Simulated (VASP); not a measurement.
PbO2: energy against strain

PbO2 (rutile, P4_2/mnm, 14.796 Å³/atom and stress up to 0.22 GPa in the relaxed cell, c along z) under a strain ε along c (axis z), the other axes held. PBE in VASP (plane waves, PAW), 600 eV, 10×10×14 Γ-centred mesh, Gaussian smearing 0.05 eV; ions are relaxed, or left where forces stay under 0.02 eV/Å, within the symmetry of each cell. Against the start cell, which lies near the measured one, the relaxed cell differs by 6.4 % in volume and 1.9 % in c; the values below rest on it.

Here s stands for strain and y for E less E0.

```csv
strain (%),E less E0 (meV/atom)
-1.50,2.79
-1.00,1.28
0.00,0.00
0.50,0.17
1.00,0.87
1.50,2.07
3.00,?
```

Problem. Fit y against s with a parabola, and predict the withheld value at s = 3.00.

Solution. Least squares gives y = 0.003 - 0.2284·s + 1.0776·s². Residuals (row less fit): 0.020, -0.029, -0.003, 0.012, 0.018, -0.015; standard error 0.025 (degrees of freedom: 3). Twice the quadratic coefficient over the volume, 2 × 1.0776 meV × 10⁴ × 0.1602 / 14.796 Å³, is the elastic constant C33 = about 230 GPa. At the withheld row, y = 0.003 - 0.2284 × 3.0 + 1.0776 × 3.0² = 9.016 meV/atom. The calculation gives 8.52 meV/atom, 0.496 meV/atom below the prediction (5.8 % of the range of y in the table). The row lies outside the fitted rows, so this is an extrapolation. From the scatter of the fitted rows alone, a prediction at this place has a standard error of 0.103 meV/atom, so the miss is 4.8 times that.

A polynomial of degree 3 through the 11 other runs of the series gives 8.49 there, so most of the miss is curvature that the fit leaves out. In a metal these values are sensitive to mesh and smearing; energies are taken to zero smearing, stresses follow the free energy. Spin-orbit coupling is left out, which can shift these values for the heavy elements here. Rows are the converged runs of the series near zero and its far end, less any whose ions stayed unrelaxed beside relaxed ones; series whose fitted rows scatter by over a few per cent of the range, as at a crossing or softening among them, aren't shown in this form. Most that stay on the fit to the last digits aren't either.
